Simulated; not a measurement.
The parent structure is TaS2 in the CdI2 type structure (space group P-3m1, No. 164; a = 3.2774 Å, c = 5.5873 Å; layered, stacked along the Cartesian z axis; relaxed with 0.1 eV smearing). Axes: x lies along a and z along c of the hexagonal cell.

The values are results of Kohn–Sham DFT with the PBEsol-D3(BJ) functional, run with PAW and 420 eV plane waves, scalar-relativistic without spin-orbit coupling, not measurements.

The change: biaxial strain −2.40 %, plane normal [001], relaxed out of plane (Cartesian); in-plane vectors clamped, the third vector and the atoms free.

### Question
Predict the new out-of-plane strain.

### Answer
The out-of-plane strain is +0.98 %.

### Question
What happens to the in-plane stress?

### Answer
The mean in-plane stress (compression positive) is +6.2 GPa.

The three-atom cell is the undistorted 1T phase: it can't hold the charge-density wave that real 1T-TaS2 forms on cooling. Whether these cells are dynamically stable was not tested. All final runs are without spin polarisation. An odd electron count without spin: TaS2.
